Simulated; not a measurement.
**Thickness series in GeS**

The parent structure is GeS in the GeS type structure (space group Pnma, No. 62; layered, stacked along the Cartesian x axis).

```yaml
crystal:
  lattice:
    - [10.66092, 0.00000, 0.00000]
    - [0.00000, 3.68123, 0.00000]
    - [0.00000, 0.00000, 4.35573]
  atoms:
    - { symbol: Ge, position: [0.62456, 0.75000, 0.63494] }
    - { symbol: Ge, position: [0.87544, 0.25000, 0.13494] }
    - { symbol: Ge, position: [0.37544, 0.25000, 0.36506] }
    - { symbol: Ge, position: [0.12456, 0.75000, 0.86506] }
    - { symbol: S, position: [0.34932, 0.75000, 0.99502] }
    - { symbol: S, position: [0.15068, 0.25000, 0.49502] }
    - { symbol: S, position: [0.65068, 0.25000, 0.00498] }
    - { symbol: S, position: [0.84932, 0.75000, 0.50498] }
```

Free-standing slabs (4 atom(s) a layer) normal to the stacking axis with 15 Å of vacuum; in-plane cell relaxed.

Computed with PBE-D3(BJ) (plane waves to 420 eV, PAW, no spin-orbit coupling).

Notes on the quantities. layer's space group: with vacuum.

```tsv
change	thickness between the outermost nuclei	band gap	layer's space group	gap character
base	–	1.24 eV	–	–
1 layer	2.56 Å	1.59 eV	Pmn2_1 (No. 31)	indirect, k = (0, 3/8, 0) in the run's primitive reciprocal basis → Γ–X (82 % along)
2 layers	7.92 Å	1.52 eV	P2_1/m (No. 11)	direct at Γ
3 layers	13.25 Å	1.43 eV	Pmn2_1 (No. 31)	direct at Γ
4 layers	18.58 Å	1.39 eV	P2_1/m (No. 11)	direct at Γ
```

Stability against distortions was not tested. The program warned that a D3 coordination switch lies within reach, so dispersion energies are less smooth here. k-point labels follow each cell's own Brillouin zone.

The program is an electronic-structure code.
